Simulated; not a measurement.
Start from Si (space group Ia-3, No. 206; a = 6.659 Å). Axes: x, y, z lie along the cube axes.

(Cell as relaxed with PBE.)

Levels (PAW): PBE (420 eV, no spin-orbit coupling); PBEsol (420 eV, without spin-orbit coupling).

Each level relaxes its own structure.

```
base                         PBE       PBEsol
-------------------  -----------  -----------
volume per atom         18.45 Å³     17.98 Å³
lattice parameter a  12.583 bohr  12.475 bohr
band gap                    zero         zero
```

Perturbation: the cell is compressed by 5.15 % along y with no lateral relaxation; the atoms relax in the strained cell.

```csv
quantity,PBE,PBEsol
"pressure (mean of the normal stresses, compression positive)",4.8 GPa,___
energy relative to the base (free energy F),+27 meV/atom,___
shortest interatomic distance,4.412 bohr,___
band gap,zero,___
```

Question: What does PBEsol give?

Answer: 
- pressure (mean of the normal stresses, compression positive), PBEsol: 5.2 GPa
- energy relative to the base (free energy F), PBEsol: +26 meV/atom
- shortest interatomic distance, PBEsol: 4.380 bohr
- band gap, PBEsol: zero

PBE's pressure lies 0.34 GPa below PBEsol's; PBE's shortest interatomic distance lies 0.032 bohr above PBEsol's (0.7 %); the two agree on the band gap. Neither level is exact; PBEsol is the comparison here, not a measurement.

Stability against distortions was not tested. This is not the structure that Si has at room temperature and ambient pressure. The zero or small gap of Si can change with the level of theory.
